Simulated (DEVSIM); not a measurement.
Device: InP p-i-n diode, at 300 K.

| layer (left to right) | material | thickness (μm) | Nd (cm⁻³) | Na (cm⁻³) | τn (s) | τp (s) |
|---|---|---|---|---|---|---|
| 1 | InP | 0.160 | - | 7.8e17 | 1.4e-8 | 1.4e-8 |
| 2 | InP | 5.60 | 1.7e13 | - | 1.4e-8 | 1.4e-8 |
| 3 | InP | 2.20 | 2.7e17 | - | 1.4e-8 | 1.4e-8 |

Left contact: ohmic. Right contact: ohmic. Voltage is applied to the left contact. Recombination: SRH at mid-gap, radiative, Auger. Mobility is μmin + (μ − μmin)/(1 + (N/Nref)^α).

This is a model device: material constants are rounded textbook-type values typed into the input, and sizes, dopings and lifetimes were drawn at random. Values at 300 K.

| parameter | InP |
|---|---|
| gap (eV) | 1.344 |
| affinity (eV) | 4.38 |
| permittivity | 12.5 |
| Nc (cm⁻³) | 5.7e17 |
| Nv (cm⁻³) | 1.1e19 |
| μn (cm²/Vs) | 5200 |
| μp (cm²/Vs) | 170 |
| μn,min | 400 |
| μp,min | 10 |
| Nref,n | 3e17 |
| Nref,p | 4.9e17 |
| αn | 0.47 |
| αp | 0.62 |
| B (cm³/s) | 1.2e-10 |
| Cn (cm⁶/s) | 9e-31 |
| Cp (cm⁶/s) | 9e-31 |

Simulated with DEVSIM: 1D drift-diffusion, Boltzmann statistics, complete ionisation; no tunnelling, impact ionisation, image-force lowering or self-heating.

Base results: dark forward voltage at 1 A/cm² (V) 0.892; dark forward voltage at 100 A/cm² (V) 1.067.

**Question.** What follows from this one change: minority lifetime in layer 2 1.4e-08 → 4.2e-10 s?

**Answer.** dark forward voltage at 1 A/cm² 0.892 → 0.870 V; dark forward voltage at 100 A/cm² little changed (1.065 V).

**Question.** What follows from this one change: constant mobility in place of the doping-dependent one?

**Answer.** dark forward voltage at 1 A/cm² 0.892 → 0.886 V; dark forward voltage at 100 A/cm² 1.067 → 1.051 V.
